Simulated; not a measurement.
We look at the formation energy of Zn4Te3S (P-4m2) from the elements. Reaction: S (Fddd) + 3 Te (P3₁21) + 4 Zn (hcp) → Zn4Te3S (P-4m2). The sign is products less reactants. The value is per atom of the solid.

Zn4Te3S (P-4m2), 8 atoms in the cell; this is a structure built by hand that this text hasn't matched to a measured one, k-point mesh 8×8×4 on the run's own vectors.
```xyz
8
Lattice="4.1914 0.0000 0.0000 0.0000 4.1914 0.0000 0.0000 0.0000 11.7414" Properties=species:S:1:pos:R:3 pbc="T T T"
Zn     0.0000     0.0000     0.1561
S      2.0957     0.0000     1.3451
Zn     2.0957     2.0957     2.5341
Te     0.0000     2.0957     4.0936
Zn     0.0000     0.0000     5.6506
Te     2.0957     0.0000     7.2158
Zn     2.0957     2.0957     8.7810
Te     0.0000     2.0957    10.3380
```

S (Fddd), 32 atoms in the cell, k-point mesh 4×4×4 on the run's own vectors. Conventional cell: a = 10.321 Å, b = 12.692 Å, c = 24.375 Å, α = 90.00°, β = 90.00°, γ = 90.00°.

Te (P3₁21), 3 atoms in the cell, k-point mesh 12×12×6 on the run's own vectors. Conventional cell: a = 4.316 Å, b = 4.316 Å, c = 5.967 Å, α = 90.00°, β = 90.00°, γ = 120.00°.

Zn (hcp, P6₃/mmc), 2 atoms in the cell, k-point mesh 30×30×12 on the run's own vectors. Conventional cell: a = b = 2.6183 Å, c = 4.8027 Å, α = β = 90.00°, γ = 120.00°.

Plane-wave PAW calculations with the program, its default PAW set, cutoff 500 eV. The structures are at rest with PBE+D3(BJ); other levels are single points on them. Neutral cells; Fermi-Dirac smearing of at most 0.10 eV in the solids, energies taken to zero width. The lattices are those relaxed with PBE+D3(BJ), so at other levels the solids can be strained. Larger cells are relaxed from a start prepared with the learned potential CHGNet, on a coarser mesh till forces fall under 0.03 eV/Å, which some starts already meet. A dispersion term (D3(BJ), or D4 for r2SCAN) was computed beside these levels and is taken off wherever the name lacks it. No zero-point or thermal terms. No structure search was made; lower ones may exist. The runs are scalar-relativistic, without spin-orbit coupling.

Task: Predict the value from r2SCAN.

Result: -0.64 eV/atom, for S (Fddd) + 3 Te (P3₁21) + 4 Zn (hcp) → Zn4Te3S (P-4m2).
